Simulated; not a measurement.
# A computed series for TiAl: response to strain

The parent structure is TiAl (space group P4/mmm, No. 123; a = 2.824 Å, c = 4.075 Å; relaxed with 0.1 eV smearing). Axes: x, y, z lie along a, b, c of the conventional cell.

Strains are applied to the cell and any free atomic positions relax.

All numbers come from an electronic-structure code, PBE, PAW, cutoff 420 eV, without spin-orbit coupling, earlier PAW set.

Candidates:
(a) isotropic strain +1.07 %
(b) uniaxial strain ε_xx = +0.94 %
(c) strain tensor (xx, yy, zz, yz, xz, xy) = (+1.41, −0.64, −0.86, −0.49, −1.46, +0.71) %
(d) isotropic strain +0.81 %

Notes on the quantities. energy relative to the base: free energy F.

Order them by energy relative to the base, lowest first.

(b) uniaxial strain ε_xx = +0.94 % (+0.9 meV/atom), (d) isotropic strain +0.81 % (+3.3 meV/atom), (a) isotropic strain +1.07 % (+5.7 meV/atom), (c) strain tensor (xx, yy, zz, yz, xz, xy) = (+1.41, −0.64, −0.86, −0.49, −1.46, +0.71) % (+7.6 meV/atom)

Whether these cells are dynamically stable was not tested. All final runs are without spin polarisation.
